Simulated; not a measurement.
A computed series for Ag: response to strain

Take Ag in the fcc (Cu type) structure (space group Fm-3m, No. 225; a = 4.148 Å; relaxed with 0.1 eV smearing) as the base. Axes: x, y, z lie along the cube axes.

Strains are applied to the cell and any free atomic positions relax.

Calculations: plane-wave PAW DFT at the PBE level (unnamed code 420 eV), no spin-orbit coupling.

Notes on the quantities. energy relative to the base: free energy F.

```
change                          pressure  energy relative to the base  shortest interatomic distance
------------------------------  --------  ---------------------------  -----------------------------
base                             0.0 GPa                   0 meV/atom                        2.933 Å
isotropic strain −2.46 %         8.4 GPa                 +31 meV/atom                        2.861 Å
isotropic strain +1.46 %        -3.5 GPa                +9.0 meV/atom                        2.976 Å
uniaxial strain ε_xx = +4.92 %  -3.7 GPa                 +13 meV/atom                        2.933 Å
tensor shear ε_yz = −1.59 %      0.1 GPa                +2.2 meV/atom                        2.887 Å
tensor shear ε_yz = −2.82 %          ___                          ___                            ___
```

**Question.** Complete the table.

**Answer.** 
- tensor shear ε_yz = −2.82 %, pressure: 0.3 GPa
- tensor shear ε_yz = −2.82 %, energy relative to the base: +7.2 meV/atom
- tensor shear ε_yz = −2.82 %, shortest interatomic distance: 2.851 Å
